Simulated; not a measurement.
## Fermi-surface data of Cu (I4/mmm)

Consider the following.

```
Cu
1.0
    0.00000     1.77353     1.80316
    1.77353     0.00000     1.80316
    1.77353     1.77353     0.00000
Cu
1
Direct
  0.00000   0.00000   0.00000
```

Method: PBEsol, rigid bands (plane waves, PAW, scalar-relativistic). Condition of this run: uniaxial stress zz = -1 GPa (compression positive) (the target of the relaxation). Geometry: cell and atoms relaxed with PBEsol, then loaded as said.

The density of states at the Fermi level is 0.299 states/(eV·cell), both spins and the bare Sommerfeld coefficient comes out as 0.71 mJ/(mol of atoms·K²). The drude plasma energy comes out as 9.1 eV and the root-mean-square Fermi velocity comes out as 1.1e6 m/s. The resistivity times τ comes out as 6.0 ×10⁻²² Ω·m·s and the resistivity times mean free path comes out as 6.5 ×10⁻¹⁶ Ω·m².

A metal at this level (no band gap); rigid bands, thermally averaged at 300 K, both spins. Spin-orbit coupling is left out. τ is one relaxation time for all states; the product of resistivity and mean free path takes one path for all states instead.
